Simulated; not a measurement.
Band offset of ZnTe/CdTe (001) on CdTe by the potential line-up, from a (001) superlattice of 6 double layers of ZnTe and 6 of CdTe (both in the zinc blende type), in-plane lattice that of CdTe strained by -3 %; the cell holds Zn6Te12Cd6. Offsets are the edge of CdTe less that of ZnTe.

These are PBE (plane waves to 420 eV, PAW) values and carry that method's errors. No spin–orbit coupling; with elements this heavy it can move edges by tenths of an eV. Its k-point mesh 5×5×1, Fermi–Dirac width 0.01 eV.

| quantity (eV) | ZnTe | CdTe |
|---|---|---|
| valence edge over the bulk's mean potential (PBE) | 0.544 | 0.051 |
| conduction edge over the same (PBE) | 1.282 | 0.609 |

In the superlattice the mean electrostatic potential energy in CdTe lies +0.411 eV against that in ZnTe (PBE).

### Question
Work out the offsets.

### Answer
Valence: 0.051 − (0.544) + (+0.411) = -0.082 eV. Conduction: 0.609 − (1.282) + (+0.411) = -0.262 eV.
